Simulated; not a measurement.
# Response to strain in SrTe

Take SrTe in the rock salt structure (space group Fm-3m, No. 225; a = 6.607 Å) as the base. Axes: x, y, z lie along the cube axes.

Strains are applied to the cell and any free atomic positions relax.

Method: plane-wave PAW DFT at the PBEsol level (unnamed code 420 eV), spin-orbit coupling left out.

Candidates:
(a) uniaxial strain ε_zz = +1.00 %
(b) uniaxial strain ε_zz = +2.00 %
(c) uniaxial strain ε_zz = −3.00 %
(d) uniaxial strain ε_zz = +3.00 %
(e) uniaxial strain ε_zz = −0.50 %

Notes on the quantities. energy relative to the base: free energy F.

### Question
Order them by energy relative to the base, highest first.

### Answer
(c) uniaxial strain ε_zz = −3.00 % (+10 meV/atom), (d) uniaxial strain ε_zz = +3.00 % (+7.7 meV/atom), (b) uniaxial strain ε_zz = +2.00 % (+3.6 meV/atom), (a) uniaxial strain ε_zz = +1.00 % (+0.9 meV/atom), (e) uniaxial strain ε_zz = −0.50 % (+0.2 meV/atom)

Whether these cells are dynamically stable was not tested.
